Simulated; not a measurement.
Take Lu in the hcp (Mg type) structure (space group P6_3/mmc, No. 194; relaxed with 0.1 eV smearing) as the base.

```yaml
crystal:
  lattice:
    - [3.50616, 0.00000, 0.00000]
    - [-1.75308, 3.03643, 0.00000]
    - [0.00000, 0.00000, 5.48202]
  atoms:
    - { symbol: Lu, position: [0.66667, 0.33333, 0.75000] }
    - { symbol: Lu, position: [0.33333, 0.66667, 0.25000] }
```

Cartesian axes are those of the cell as printed.

All numbers come from plane-wave PAW DFT at the PBE level (unnamed code 420 eV), scalar-relativistic without spin-orbit coupling.

Modification: uniaxial strain ε_zz = −3.00 %, all other strain components held at zero, atoms relaxed at fixed cell.

Q: Predict the stress tensor and what it implies for the stiffness.

A: Stress of the strained cell less that of the base (GPa, compression positive):
```
    0.7     0.0     0.0
    0.0     0.7     0.0
    0.0     0.0     3.0
```

Then −Δσ_ii/ε with ε = -0.0300 gives secant stiffness values (nonlinear terms included at this strain): C33 ≈ 99 GPa, C13 ≈ 23 GPa and C23 ≈ 23 GPa.

As a check, the harmonic strain energy −½ V₀ Δσ:ε is 8.2 meV/atom; the computed energy rise is 7.9 meV/atom.

Stability against distortions was not tested.
